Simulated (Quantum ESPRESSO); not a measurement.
A self-consistent single point of BaSnO3 (Pm-3m, 5 atoms in the cell) with Quantum ESPRESSO.

Computed with PBE, GBRV 1.5 ultrasoft (PBE) pseudopotentials (plane waves; Quantum ESPRESSO 7.5).

```
BaSnO3
1.0
    4.14347     0.00000     0.00000
    0.00000     4.14347     0.00000
    0.00000     0.00000     4.14347
Ba Sn O
1 1 3
Cartesian
  2.07173   2.07173   2.07173
  0.00000   0.00000   0.00000
  0.00000   2.07173   0.00000
  2.07173   0.00000   0.00000
  0.00000   0.00000   2.07173
```

Reference input (self-consistent single point, DFT, PBE, plane waves, GBRV 1.5 ultrasoft (PBE) pseudopotentials): ecutwfc = 40 Ry; ecutrho = 200 Ry; occupations = smearing; smearing = fd; degauss = 0.0036749 Ry; potentials = {Ba: ba_pbe_v1.uspp.F.UPF, Sn: sn_pbe_v1.4.uspp.F.UPF, O: o_pbe_v1.2.uspp.F.UPF}; K_POINTS = automatic 6 6 6 1 1 1; conv_thr = 1e-10 Ry; mixing_beta = 0.7. This run's input differs from it in these lines:

```diff
@@ -12,4 +12,4 @@
    ntyp = 3,
-   ecutwfc = 40,
-   ecutrho = 200,
+   ecutwfc = 52,
+   ecutrho = 260,
    occupations = 'smearing',
```

Output (repeated stretches shortened):

```
     Self-consistent Calculation

     iteration #  1     ecut=    52.00 Ry     beta= 0.70

     negative rho (up, down):  8.873E-02 0.000E+00

     total energy              =    -326.23582299 Ry
     estimated scf accuracy    <       1.12301505 Ry

     iteration #  2     ecut=    52.00 Ry     beta= 0.70

     negative rho (up, down):  8.707E-02 0.000E+00

     total energy              =    -326.50168666 Ry
     estimated scf accuracy    <       1.41734662 Ry

     iteration #  3     ecut=    52.00 Ry     beta= 0.70

     negative rho (up, down):  8.643E-02 0.000E+00

     total energy              =    -326.77375027 Ry
     estimated scf accuracy    <       0.00849177 Ry

   [... 6 blocks of this kind left out ...]

     iteration # 10     ecut=    52.00 Ry     beta= 0.70

     negative rho (up, down):  8.631E-02 0.000E+00

     total energy              =    -326.77954617 Ry
     estimated scf accuracy    <          6.7E-10 Ry

     iteration # 11     ecut=    52.00 Ry     beta= 0.70

     negative rho (up, down):  8.631E-02 0.000E+00
     End of self-consistent calculation

     the Fermi energy is    10.8498 ev

!    total energy              =    -326.77954617 Ry
     estimated scf accuracy    <          3.7E-11 Ry
     smearing contrib. (-TS)   =      -0.00000000 Ry
     internal energy E=F+TS    =    -326.77954617 Ry

     convergence has been achieved in  11 iterations

     negative rho (up, down):  8.631E-02 0.000E+00

     Forces acting on atoms (cartesian axes, Ry/au):

     atom    1 type  1   force =     0.00000000    0.00000000    0.00000000
   [... zero for the other atoms too ...]

     Total force =     0.000000     Total SCF correction =     0.000000

     negative rho (up, down):  8.631E-02 0.000E+00
          total   stress  (Ry/bohr**3)                   (kbar)     P=       32.16
   0.00021864   0.00000000   0.00000000           32.16        0.00        0.00
   0.00000000   0.00021864   0.00000000            0.00       32.16        0.00
   0.00000000   0.00000000   0.00021864            0.00        0.00       32.16

   JOB DONE.
```

The run converged in 11 iterations. Against the reference run the free energy goes down by 26.3 meV/atom, the pressure goes from 4.11 to 3.22 GPa and the gap on the mesh moves little (1.636 to 1.637 eV).

The starting cell comes from a database of computed structures (which also holds hypothetical and non-ambient phases and stackings), without a prior relaxation at this level. The shifted mesh does not hold Γ, so a gap read on it misses any band edge there.
